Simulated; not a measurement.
Results of r²SCAN+rVV10 (PAW) for pyrite PtAs₂.

Settings: plane-wave cutoff 560 eV, 6×6×6 k mesh, Fermi–Dirac smearing 0.01 eV, scalar-relativistic PAW data made under PBE.

Properties against volume:

Shape and atoms are relaxed at each volume.

```
V (Å³/atom)  P (GPa)  direct gap at Γ (eV)  smallest gap on the k mesh (eV)
-----------  -------  --------------------  -------------------------------
17.194          7.16                 1.984                            0.652
17.552          3.37                 1.898                            0.552
17.910          0.00                 1.817                            0.457
18.269         -2.98                 1.739                            0.368
18.627         -5.62                 1.665                            0.283
```

The fundamental gap (0.42 eV at the equilibrium volume, with added k points) lies elsewhere than Γ–Γ.

Note: the bulk modulus comes from volumes at which shape and atoms were relaxed.

Spin–orbit coupling is not included; with these elements it can move the gap by several tenths of an eV or more.

The program is a code for electronic structure.
